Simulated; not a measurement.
## LuPd3, pressure series

Take LuPd3 in the Cu3Au type structure (space group Pm-3m, No. 221; a = 4.050 Å) as the base.

Cell and atoms are relaxed at each pressure.

Method: plane-wave PAW DFT at the r2SCAN level (unnamed code 500 eV), spin-orbit coupling left out.

```tsv
pressure (GPa)	volume per atom (Å³/atom)
-2	16.837
-1	16.718
0	16.602
3	?
7	15.913
15	15.291
50	13.547
75	12.759
100	12.155
```

**Question.** Fit the third-order Birch–Murnaghan form P(V) = (3B₀/2)[(V₀/V)^(7/3) − (V₀/V)^(5/3)]·[1 + (3/4)(B₀′ − 4)((V₀/V)^(2/3) − 1)] (squares taken in P) to the rows shown and predict the withheld row.

**Answer.** Least squares on the printed values gives V₀ = 16.602 Å³/atom, B₀ = 150 GPa, B₀′ = 4.8; this predicts 16.288 Å³/atom, and the run gives 16.287 Å³/atom, in agreement.

Load acts through the strain it causes; cell and atoms are relaxed under it. No phonon test of stability was made. Competing high-pressure phases were not computed. All final runs are without spin polarisation.
